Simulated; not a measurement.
LiCl (rock salt), cell Li32Cl32, begun in the crystal structure [in the run: it stayed crystalline; mean temperature 442 K (target 440 K)]; MD at a mean temperature of 442 K and a mean pressure of 0.0 GPa, 3.8 ps sampled (in preparation the cell's shape was held), k-points: Γ only, no spin polarisation or spin-orbit coupling.

Prepared at the same level. Nuclei are classical, so zero-point motion is missing. On the run's last frame a denser k-mesh moved the forces by 0.004 eV/Å rms, the static pressure by -0.11 GPa and the free energy by -3 meV/atom, which is about how far such values are converged. Warnings of the run: stress scf threshold loose, symmetry auto disabled.

### Question
Predict the volume per atom; Li-Cl-Li angle from PBE run with an electronic-structure code.

### Answer

- volume per atom: 18.8 Å³
- Li-Cl-Li angle: mean 105°, spread 32°, most frequent near 88°
